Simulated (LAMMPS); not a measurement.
Quenches with several potentials: a melt of SiC (zinc blende), cooled from 4350 K to 300 K at 1e+14 K/s, at zero pressure.

Interatomic potentials used:
- MEAM SiC.meam: classical MD, pair style meam, file SiC.meam (LAMMPS)
- SiC.edip: classical MD, pair style edip/multi, file SiC.edip (LAMMPS)
- SiC.gw: classical MD, pair style gw, file SiC.gw (LAMMPS)
- SiC.vashishta: classical MD, pair style vashishta, file SiC.vashishta (LAMMPS); P. Vashishta, R. K. Kalia, A. Nakano, and J. P. Rino. J. Appl. Phys. 101, 103515 (2007).
- SiCGe.tersoff-Si(D)-C: classical MD, pair style tersoff, file SiCGe.tersoff (SiCGe.tersoff-Si(D)-C) (LAMMPS); Tersoff, Phys Rev B, 39, 5566 (1989)
- SiC_Erhart-Albe.tersoff: classical MD, pair style tersoff, file SiC_Erhart-Albe.tersoff (LAMMPS); Erhart and Albe, Phys Rev B, 71, 035211 (2005)

| potential | state | density | coordination number of C by Si | most common C-Si-C angle | energy above the crystal | rough cost (ms per atom and simulated ps) |
|---|---|---|---|---|---|---|
| SiC.edip | glass | 2.61 g/cm³ (one sample) | 2.18 (counted to 2.22 Å) | - | 0.435 eV/atom | 1 to 3 |
| MEAM SiC.meam | glass | 3.00 g/cm³ (one sample) | 3.77 (counted to 2.50 Å) | - | 0.569 eV/atom | 10 to 30 |
| SiC.gw | glass | 3.03 g/cm³ (one sample) | 3.83 (counted to 2.34 Å) | at the 3° bin centred on 112.5°, after smoothing over three bins (mean of all 110°) | 0.324 eV/atom | 3 to 10 |
| SiCGe.tersoff-Si(D)-C | glass | 2.43 g/cm³ (one sample) | 1.61 (counted to 2.34 Å) | - | 0.516 eV/atom | 3 to 10 |
| SiC_Erhart-Albe.tersoff | glass | 2.24 g/cm³ (one sample) | 1.93 (counted to 2.42 Å) | - | 0.551 eV/atom | 1 to 3 |
| SiC.vashishta | glass | 2.94 g/cm³ (one sample) | 3.77 (counted to 2.38 Å) | at the 3° bin centred on 109.5°, after smoothing over three bins (mean of all 110°) | 0.382 eV/atom | 10 to 30 |

Costs are rough: whole-run CPU time with set-up and analysis, from shared machines, in bands a factor of about three wide.

Caution: at ambient pressure real SiC sublimes or decomposes before or as it melts, so this liquid is the model's.
